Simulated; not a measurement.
Start from Al in the fcc (Cu type) structure (space group Fm-3m, No. 225).

```xyz
1
Lattice="0.0000 2.0070 2.0070 2.0070 0.0000 2.0070 2.0070 2.0070 0.0000" Properties=species:S:1:pos:R:3 pbc="T T T"
Al     0.0000     0.0000     0.0000
```

The other end (x = 1) is Cu in the fcc (Cu type) structure (space group Fm-3m, No. 225): 11.31 Å³/atom, gap zero.

Computed with plane-wave PAW DFT at the PBEsol level (unnamed code 420 eV), spin-orbit coupling left out, earlier PAW set.

Base values:

- Shortest interatomic distance = 2.838 Å

The change: Cu replaces 50.0 % of the Al, ordered in a cell of 4 atoms (starting symmetry Pmmn) and fully relaxed.

Starting cell:

```xyz
4
Lattice="0.0000 -1.9010 -1.9010 -3.8020 0.0000 0.0000 0.0000 3.8020 -3.8020" Properties=species:S:1:pos:R:3 pbc="T T T"
Al     0.0000     0.0000     0.0000
Cu    -1.9010     1.9010    -3.8020
Cu     0.0000     1.9010    -1.9010
Al    -1.9010     0.0000    -1.9010
```

Problem. How does this affect the shortest interatomic distance and mixing energy?

Solution. The shortest interatomic distance falls by 0.351 Å (2.838 Å → 2.487 Å); the mixing energy comes out as -0.15 eV/atom (to 0.01 eV only: unlike meshes or grids).

Each cell is one ordered arrangement of few atoms, which overstates ordering effects compared with a random alloy. No phonon test of stability was made. The final runs are not spin-polarised.
